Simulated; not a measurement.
Consider a 32-atom cell of (Si,Sn) started in the diamond structure, site fractions Si 0.500, Sn 0.500, short-range order +0.12 in the first shell of the mixed sites (0 is random, a negative value favours unlike neighbours), space group P1 at the end. Its start:

```
CELL_PARAMETERS angstrom
     -6.09535     6.04704     6.11497
      6.00292    -6.06925     6.04486
      6.06394     6.03783    -6.13727
ATOMIC_POSITIONS crystal
  Si 0.05426 0.29327 0.74679
  Si 0.99719 0.51174 0.52799
  Si 0.99012 0.74530 0.22974
  Si 0.25172 0.99152 0.77573
  Sn 0.02509 0.99106 0.02616
  Sn 0.24757 0.25979 0.48086
  Sn 0.21636 0.45447 0.18289
  Si 0.44475 0.72389 0.75585
  Si 0.22064 0.73063 0.97395
  Sn 0.49547 0.00434 0.50261
  Si 0.51521 0.27083 0.26020
  Si 0.78377 0.52590 0.74792
  Sn 0.50517 0.49308 0.00635
  Sn 0.75242 0.72844 0.48248
  Sn 0.77821 0.00914 0.30304
  Sn 0.70705 0.24126 0.98072
  Si 0.26403 0.52420 0.98243
  Si 0.22612 0.74723 0.75519
  Sn 0.21937 0.98859 0.51332
  Si 0.46693 0.23179 0.00735
  Si 0.28254 0.25665 0.24727
  Sn 0.53393 0.51271 0.75525
  Sn 0.47419 0.72389 0.51897
  Sn 0.71735 0.97019 0.98303
  Sn 0.46550 0.99321 0.21639
  Sn 0.80316 0.28226 0.74879
  Si 0.75426 0.48515 0.49900
  Si 0.00526 0.72784 0.00240
  Si 0.77005 0.74079 0.24427
  Sn 0.01054 0.03055 0.74576
  Si 0.02173 0.28949 0.51299
  Sn 0.00004 0.52081 0.28432
```

The mixing enthalpy is taken against the end members in the diamond type, relaxed in the same cell and mesh.

These are PBE (plane waves to 420 eV, PAW) values and carry that method's errors. Spin–orbit coupling is left out. Its k-point mesh 3×3×3, Fermi–Dirac width 0.01 eV.

```tsv
end member	weight	volume per atom (Å³)	PBE gap (eV)
Si	0.500	20.46	0.61
Sn	0.500	36.76	0.00
```

Predict the alloy's volume, bond lengths, mixing enthalpy and gap.


- volume per atom: 27.57 Å³
- Si–Sn bonds: 2.633 Å on average, from 2.583 to 2.675 (28)
- Si–Si bonds: 2.437 Å on average, from 2.379 to 2.535 (18)
- Sn–Sn bonds: 2.805 Å on average, from 2.765 to 2.850 (18)
- mixing enthalpy per site of the mixed sublattice: 145 meV
- departure of the mean lattice parameter from Vegard's line: -0.3 %
- PBE gap over the mesh and listed points off it: closed or nearly so
